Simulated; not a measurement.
System: cubic perovskite CsPbF₃. Method: PBEsol (plane waves, PAW).

Input:

Input:
```yaml
crystal:
  lattice:
    - [4.9090498143, 0.0, 0.0]
    - [0.0, 4.9090498143, 0.0]
    - [0.0, 0.0, 4.9090498143]
  atoms:
    - { symbol: Cs, position: [0.0, 0.0, 0.0] }
    - { symbol: Pb, position: [0.5, 0.5, 0.5] }
    - { symbol: F, position: [0.5, 0.0, 0.5] }
    - { symbol: F, position: [0.0, 0.5, 0.5] }
    - { symbol: F, position: [0.5, 0.5, 0.0] }
basis:
  ecutwfc: 520
  ecutrho_ratio: 4
  xc_grid: 2
kpoints:
  mp_grid: { grid: [8, 8, 8] }
hamiltonian:
  xc: pbesol
  dispersion: none
  pseudopotentials: { kind: paw }
scf:
  occupations: { method: fermi_dirac, width: 0.01 }
  convergence: { dr2_threshold: 0.0000000005 }
output:
  forces: true
  stress: true
  eigenvalues: true
```

How many irreducible k-points, plane waves at Γ does the program set up, and what pressure does the run end with?

35 irreducible k-points, 3191 plane waves at Γ; P = -2.25 GPa, so the cell is stretched and would shrink at this level.

Output (set-up and result lines):

```
Crystal: 5 atoms, lattice volume = 118.302 Å³
Basis set: ecut = 520 eV, 3191 PW (Γ), exchange–correlation on 80×80×80 points (8 copies of the dense FFT grid, shifted against one another)
Bands: 27, of which v1, the nominal top of the filled ones, is band 22 counted from 1 (21 counted from 0)
Symmetry: 48 space group operations
Space group: Pm-3m (ITA 221), of the structure as read, at distance tolerance 4.9e-5 Å
k-points: 35 of 512
Functional: x = pbesol(κ = 0.804, μ = 0.12345679012345678), c = pbesol(β = 0.046)
SCF iter   1: F=—  HF=-19746.071540 eV  |F-HF|=—  |Δ(HF+E_count)|=         —  Δρ=1.02e-2  dr2=8.47e-2
SCF iter   2: F=—  HF=-19746.052809 eV  |F-HF|=—  |Δ(HF+E_count)|=   1.87e-2  Δρ=3.44e-3  dr2=6.59e-3
  ...
SCF iter   7: F=—  HF=-19746.051285 eV  |F-HF|=—  |Δ(HF+E_count)|=   7.79e-8  Δρ=1.38e-6  dr2=3.44e-9
SCF iter   8: F=-19746.051285 eV  HF=-19746.051285 eV  |F-HF|=6.55e-11  |Δ(HF+E_count)|=   3.57e-9  Δρ=3.25e-7  dr2=1.07e-10
SCF 1 converged in 8 iterations: F = -19746.051285 eV  dr2 = 1.07e-10
SCF converged after 8 iterations
Free energy (F): -19746.051285 eV
Internal energy: -19746.051285 eV  (E = F + TS)
E sigma→0 (E₀):  -19746.051285 eV
Fermi energy:    6.016673 eV
--- Stress (GPa, compression-positive) ---
       -2.251834       0.000000      -0.000000
        0.000000      -2.251834       0.000000
        0.000000      -0.000000      -2.251834
  P = ⅓ Tr σ = -2.2518 GPa (-22.518 kbar)
```

The cell is one volume of an energy–volume scan, off the minimum.

The PAW data were made under PBE.

Note: this is a single point on the ideal cubic structure, with nothing relaxed, so a distorted structure can lie lower in energy. Note: the volume lies 9 % above that of the published cell.
